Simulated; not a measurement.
Start from InP in the zinc blende structure (space group F-43m, No. 216; a = 5.960 Å). Axes: x, y, z lie along the cube axes.

Computed with PBE (PAW, spin-orbit coupling left out), earlier PAW set.

Strains are applied to the cell and any free atomic positions relax; under biaxial strain the out-of-plane vector relaxes too; under stress the whole cell relaxes.

One change was made to it. Results:

```json
[
 {"quantity": "valence-band top at Γ (three highest levels, from the VBM)", "base": "0.00, 0.00, 0.00 eV", "after": "0.00, 0.00, -0.02 eV"},
 {"quantity": "shortest interatomic distance", "base": "4.877 bohr", "after": "4.884 bohr"}
]
```

Task: Which change produced these results?
A. uniaxial strain ε_yy = +3.58 %
B. biaxial strain −3.70 %, plane normal [001], relaxed out of plane
C. uniaxial strain ε_zz = +0.46 %
D. uniaxial stress, 5 GPa compression along z
E. uniaxial stress, 3 GPa tension along z

Result: C, uniaxial strain ε_zz = +0.46 %. For comparison, the valence-band top at Γ in the other runs: uniaxial stress, 5 GPa compression along z gives 0.00, -0.65, -0.65 eV; uniaxial strain ε_yy = +3.58 % gives 0.00, 0.00, -0.16 eV; uniaxial stress, 3 GPa tension along z gives 0.00, 0.00, -0.32 eV; biaxial strain −3.70 %, plane normal [001], relaxed out of plane gives 0.00, 0.00, -0.40 eV.

The levels and masses belong to the bands next to the band gap. Beyond what the load breaks, stability against distortions was not tested.
